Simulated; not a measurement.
KTaO3 under load (space group Pm-3m), PBEsol with spin-orbit coupling, rigid bands run with an electronic-structure code. Condition of this run: hydrostatic pressure -2 GPa (the target of the relaxation). Band gap 1.98 eV, N_c = 1.67e19 cm⁻³ and N_v = 4.15e20 cm⁻³ at 300 K, conductivity masses of 0.454 mₑ (electrons) and 2.05 mₑ (holes). Take k_BT = 0.02585 eV.

Q: What built-in voltage has an abrupt junction with N_A = 1e16 and N_D = 1e17 cm⁻³, all dopants ionised?

A: V_bi = E_g/e − (k_BT/e) ln(N_c N_v/(N_A N_D)) = 1.98 − 0.02585 × 15.75 = 1.57 V, for the computed gap.

Q: A film of it is 2 nm thick. Estimate the confinement energies in an infinite well.

A: ħ²π²/(2m t²) = 0.376 eV·nm²/(m/mₑ × t²) gives 207 meV for electrons and 45.9 meV for holes, so the gap would widen to about 2.23 eV. Finite barriers and nonparabolic bands lower this, and with several valleys or bands the heaviest mass along the normal sets the lowest level, not this average.

Q: Find the intrinsic carrier density and the intrinsic Fermi level.

A: n_i = √(N_c N_v) exp(−E_g/2k_BT) = 8.32e19 × exp(−38.29) = 1.9e3 cm⁻³. The level lies (k_BT/2) ln(N_v/N_c) = 42 meV from mid-gap (positive towards the conduction band). Each 0.1 eV added to the gap lowers n_i by a factor of 6.9.

Rigid bands with the computed gap; masses take one relaxation time for all states.
